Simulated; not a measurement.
A calculation on TaS₂ (P6₃/mmc, No. 194) returned lattice constant a 3.301 Å, lattice parameter c 11.737 Å, equilibrium volume per atom 18.45 Å³/atom.

For reference: equilibrium volume per atom 19.18 Å³/atom (measured, temperature not stated, copied from a table, unchecked, not corrected to a static lattice; as tabulated in doi:10.1107/S0108270190000014).

**Question.** Which level of theory produced these numbers?
A. PBEsol
B. LDA
C. PBE-D3(BJ)
D. PBE

**Answer.** C, PBE-D3(BJ)

The others give: PBEsol 3.294 Å, 12.094 Å, 18.93 Å³/atom; LDA 3.270 Å, 11.552 Å, 17.83 Å³/atom; PBE 3.341 Å, 13.920 Å, 22.43 Å³/atom.

Unless a cell is named, each level is at its own relaxed cell (LDA 17.83, PBE 22.43, PBE-D3(BJ) 18.45, PBEsol 18.93 Å³/atom).

The program's density-functional and Hartree–Fock values are scalar-relativistic unless marked +SOC, with PAW data made under PBE.
